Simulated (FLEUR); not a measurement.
A self-consistent single point of MnFe2N2 (P-3m1, 5 atoms in the cell) with FLEUR.

Method: LDA (Vosko-Wilk-Nusair), all-electron FLAPW (FLEUR), scalar-relativistic valence.

The change in words: lattice scaled by 0.98. Reference geometry:
```
CELL_PARAMETERS angstrom
      2.93582     0.00000     0.00000
     -1.46791     2.54249     0.00000
      0.00000     0.00000     6.38501
ATOMIC_POSITIONS crystal
  Mn 0.00000 0.00000 0.50000
  Fe 0.66667 0.33333 0.16720
  Fe 0.33333 0.66667 0.83280
  N  0.66667 0.33333 0.70681
  N  0.33333 0.66667 0.29319
```
Moments meant for the start (each program seeds them in its own way; μB, in the order of the atoms Mn Fe Fe N N): 4.0 0.0 0.0 0.0 0.0.

Reference input (self-consistent single point, DFT, LDA (Vosko-Wilk-Nusair), all-electron FLAPW (FLEUR), scalar-relativistic valence): Kmax = 4.8 1/bohr; GmaxXC = 16.8 1/bohr; xcFunctional = vwn; jspins = 2; l_soc = F; mode = hist; fermiSmearingEnergy = 0.00367493 Htr; mesh (inpgen div1-3) = 8 8 4; inpgen gamma flag = true; Gmax = 16.8 1/bohr; numbands = 0; maxIterBroyd = 99. This run's input differs from it in these lines:

```diff
@@ -3,5 +3,5 @@
 &input film=f /
-5.5478879339 0.0000000600 0.0000000000
--2.7739440189 4.8046118581 0.0000000000
-0.0000000000 0.0000000000 12.0659183133
+5.4369302812 0.0000001745 0.0000000000
+-2.7184652917 4.7085196549 0.0000000000
+0.0000000000 0.0000000000 11.8246002872
 1.0
@@ -47,5 +47,5 @@
          <bravaisMatrix>
-            <row-1>    5.5478879339000002     0.0000000600000000     0.0000000000000000</row-1>
-            <row-2>   -2.7739440189000000     4.8046118581000004     0.0000000000000000</row-2>
-            <row-3>    0.0000000000000000     0.0000000000000000    12.0659183132999992</row-3>
+            <row-1>    5.4369302812000004     0.0000001745000000     0.0000000000000000</row-1>
+            <row-2>   -2.7184652916999998     4.7085196548999999     0.0000000000000000</row-2>
+            <row-3>    0.0000000000000000     0.0000000000000000    11.8246002871999991</row-3>
          </bravaisMatrix>
```

Output, abridged:

```
 Iteration:     1   Distance:      32.75975139 me/bohr^3
 Iteration:     2   Distance:      28.30997009 me/bohr^3
 Iteration:     3   Distance:      17.82743391 me/bohr^3
 Iteration:     4   Distance:      14.76248023 me/bohr^3
 Iteration:     5   Distance:       9.04356676 me/bohr^3
   [... 22 lines left out ...]
 Iteration:    28   Distance:       0.00010898 me/bohr^3
 Iteration:    29   Distance:       0.00004866 me/bohr^3
 Iteration:    30   Distance:       0.00003983 me/bohr^3
 Iteration:    31   Distance:       0.00000729 me/bohr^3
 Reset of history
 Run finished successfully
 Stop message:
   Structural relaxation: new displacements generated

[file out, last iteration]
             iter=     32
[...]
          total density-effective poten   -6.0295515908E+03
          total charge density-energy d   -1.7056468342E+02
 Updated energy parameters for spin:           1
 Updated energy parameters for spin:           2
[...]
 fermi energy and band-weighting factors:

[...]
FERMIE:
          first approx. to ef    (T=0)  :   0.537727 htr   (energy of the highest occ. eigenvalue)
          number of occ. states  (T=0)  :       2004
          first approx. to seigv (T=0)  : -28.156304 htr
          sum of weights of occ. states :  57.015625
          sum of semicore charge        :   0.000000 e
FERHIS:  Fermi-Energy by histogram:
          bandgap                     :   0.000375 htr
   [... lines left out ...]
          charge neutrality (T=0)     :   0.015625    (zero if the highest occ. eigenvalue is "entirely" occupied)
     EF_NEWTON:  Adjust Fermi-Energy by Newton-Method.
 Direct bandgap for spin            1 :    7.9608299129395599E-003  Htr
 Direct bandgap for spin            2 :    2.3308429391815100E-003  Htr
 ---->    free energy=                     -3806.5396114070 htr
   [... lines left out ...]
 TOTAL FORCE FOR ATOM TYPE=  1  X=  0.000   Y=  0.000   Z=  5.912
                       FX_TOT= 0.000000 FY_TOT= 0.000000 FZ_TOT= 0.000000
 TOTAL FORCE FOR ATOM TYPE=  2  X= -2.718   Y=  1.570   Z=  1.977
                       FX_TOT= 0.000000 FY_TOT= 0.000000 FZ_TOT= 0.011843
 TOTAL FORCE FOR ATOM TYPE=  3  X= -2.718   Y=  1.570   Z= -3.467
                       FX_TOT= 0.000000 FY_TOT= 0.000000 FZ_TOT= 0.000238
```

The run converged in 31 iterations. FLEUR gives forces in its relaxation mode, with a further iteration, so its stop message speaks of a relaxation. Against the reference run the free energy falls by 80.5 meV/atom, the largest force goes from 1.131 to 0.609 eV/Å and the size of the net moment goes from 0.55 to 0.50 μB/atom.

The starting cell comes from a database of computed structures (which also holds hypothetical and non-ambient phases and stackings), without a prior relaxation at this level. Its lattice was rescaled by a random factor within 2.5 % of one. For this run, on top of that: lattice scaled by 0.98. Only Mn was given a starting moment, with both Fe atoms started at zero; other magnetic orders of Mn and Fe were not tried, so a lower state may exist. Values depend on the basis (sphere radii, cutoffs, local orbitals), which need not be converged. The log's line on a gap gives a spacing of levels on this mesh, which the program prints for metals too.

Cost on one core of a shared machine: roughly 7 min.
